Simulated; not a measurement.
**How the cohesive energy of L1₂ (Cu3Au-type) Ni₃Si moves with the method**

No measured value is used here.

```
level (code)      value (eV/atom)  cell (Å³/atom)
----------------  ---------------  --------------
LDA                  ___           10.07
PBE                 5.16           10.78
r²SCAN              5.09           10.40
r²SCANh             4.55           10.28
```

Problem. Some entries are withheld; supply them.

Solution. 
- LDA, value (eV/atom): 6.44

Free atoms are spin-polarised, in the lowest state found; at levels without +SOC their spin–orbit coupling is left out.  r²SCANh: the run has no spin polarisation, so it can have missed a magnetic state. r²SCANh: the free atom's electronic state is in doubt. Each level is taken at its own relaxed cell. Cutoffs and k meshes differ between the levels. The program's density-functional and Hartree–Fock values are scalar-relativistic unless marked +SOC, with PAW data made under PBE.
